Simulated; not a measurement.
Base system: KNbO3 in the cubic perovskite structure (space group Pm-3m, No. 221; a = 3.996 Å). Axes: x, y, z lie along the cube axes.

Method: r2SCAN (PAW, spin-orbit coupling left out).

Base values:

The band gap is 1.95 eV and the volume per atom is 12.76 Å³.

Perturbation: uniaxial stress, 5 GPa tension along z, with the cell and atoms free to relax against it.

Task: What does the calculation give for the band gap after the change?

Result: The band gap falls by 0.04 eV (1.95 eV → 1.91 eV).

Task: How does this affect the mean lateral Poisson ratio?

Result: The mean lateral Poisson ratio amounts to 0.15.

Task: Predict the new volume per atom.

Result: The volume per atom increases by 0.12 Å³ (12.76 Å³ → 12.88 Å³).

Load acts through the strain it causes; cell and atoms are relaxed under it. Beyond what the load breaks, stability against distortions was not tested. Many cubic perovskites are stable only at high temperature; tilts and polar distortions were not tested. This is not the structure that KNbO3 has at room temperature and ambient pressure.
